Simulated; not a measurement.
One pseudomorphic plane of X on fcc Ag (111), continuing the host's stacking (six planes of the host, 1x1 cell of 7.45 Å², clean work function 4.45 eV). ΔE counts an X atom from its bulk element. E_seg is the energy of the plane on top less that of the same plane lying second, under one plane of the host, at equal numbers of atoms (made equal with bulk Ag); a negative value keeps X outside. χ is Pauling's electronegativity. These are constructed structures, held to the host's lattice; rows with a moment ran spin-polarised from parallel moments in the plane, the only order that a 1x1 cell holds, and a change of moment is part of their E_seg. Rows with a dash ran without spin polarisation, so a moment was not tried there, though planes such as Ti or Ru might carry one.

Method: PBE (plane waves to 420 eV, PAW).

```json
[
 {"X": "Mg", "χ": "1.31", "ΔE (eV)": "-0.10", "Δφ (eV)": "-0.49", "E_seg (eV)": "0.11", "moment of the cell, X on top / second (μB)": "–"},
 {"X": "Sc", "χ": "1.36", "ΔE (eV)": "0.45", "Δφ (eV)": "-0.64", "E_seg (eV)": "0.47", "moment of the cell, X on top / second (μB)": "–"},
 {"X": "Ta", "χ": "1.50", "ΔE (eV)": "1.34", "Δφ (eV)": "0.71", "E_seg (eV)": "0.58", "moment of the cell, X on top / second (μB)": "–"},
 {"X": "Ti", "χ": "1.54", "ΔE (eV)": "0.81", "Δφ (eV)": "-0.19", "E_seg (eV)": "0.64", "moment of the cell, X on top / second (μB)": "–"},
 {"X": "Mn", "χ": "1.55", "ΔE (eV)": "1.02", "Δφ (eV)": "-0.40", "E_seg (eV)": "0.32", "moment of the cell, X on top / second (μB)": "4.1 / 4.0"},
 {"X": "Zn", "χ": "1.65", "ΔE (eV)": "0.02", "Δφ (eV)": "-0.09", "E_seg (eV)": "0.10", "moment of the cell, X on top / second (μB)": "–"},
 {"X": "In", "χ": "1.78", "ΔE (eV)": "0.00", "Δφ (eV)": "-0.63", "E_seg (eV)": "-0.26", "moment of the cell, X on top / second (μB)": "–"},
 {"X": "Fe", "χ": "1.83", "ΔE (eV)": "1.40", "Δφ (eV)": "?", "E_seg (eV)": "0.44", "moment of the cell, X on top / second (μB)": "3.0 / 3.0"},
 {"X": "Si", "χ": "1.90", "ΔE (eV)": "0.58", "Δφ (eV)": "0.28", "E_seg (eV)": "-0.06", "moment of the cell, X on top / second (μB)": "–"},
 {"X": "Sn", "χ": "1.96", "ΔE (eV)": "0.15", "Δφ (eV)": "-0.64", "E_seg (eV)": "-0.32", "moment of the cell, X on top / second (μB)": "–"},
 {"X": "Ru", "χ": "2.20", "ΔE (eV)": "1.98", "Δφ (eV)": "0.89", "E_seg (eV)": "0.49", "moment of the cell, X on top / second (μB)": "–"},
 {"X": "Pd", "χ": "2.20", "ΔE (eV)": "0.19", "Δφ (eV)": "0.72", "E_seg (eV)": "0.29", "moment of the cell, X on top / second (μB)": "–"},
 {"X": "Pt", "χ": "2.28", "ΔE (eV)": "0.30", "Δφ (eV)": "1.29", "E_seg (eV)": "0.26", "moment of the cell, X on top / second (μB)": "–"},
 {"X": "W", "χ": "2.36", "ΔE (eV)": "2.18", "Δφ (eV)": "1.11", "E_seg (eV)": "0.54", "moment of the cell, X on top / second (μB)": "–"}
]
```

**Question.** Fit a straight line of Δφ against χ to the other rows and predict the withheld value for Fe.

**Answer.** Least squares gives Δφ = -2.47 + (1.44) × χ, with a root-mean-square miss of 0.47 eV. For Fe, χ = 1.83 gives 0.17 eV; the run gave -0.11 eV, 0.28 eV away, 0.6 times that miss. Of the pairs tried (Δφ and E_seg against χ, E_seg against ΔE) this one correlates best on the rows given.

Work function. Over these 14 rows Δφ correlates with χ at r = 0.72. It runs from -0.64 eV (Sc) to 1.29 eV (Pt), that is from 3.81 to 5.74 eV in all.

Place. E_seg is below −0.05 eV, so that the full plane is lower on top, for In, Si, Sn; above 0.05 eV, so that it is lower under one plane of the host, for Mg, Sc, Ta, Ti, Mn, Zn, Fe, Ru, Pd, Pt, W.

ΔE is negative for Mg: there the strained plane on this host is lower than the bare face and X's own bulk. Alloying within the plane, relief of strain and larger cells were not tried.

Left out: 10 runs of this family that did not converge or found no flat vacuum level.
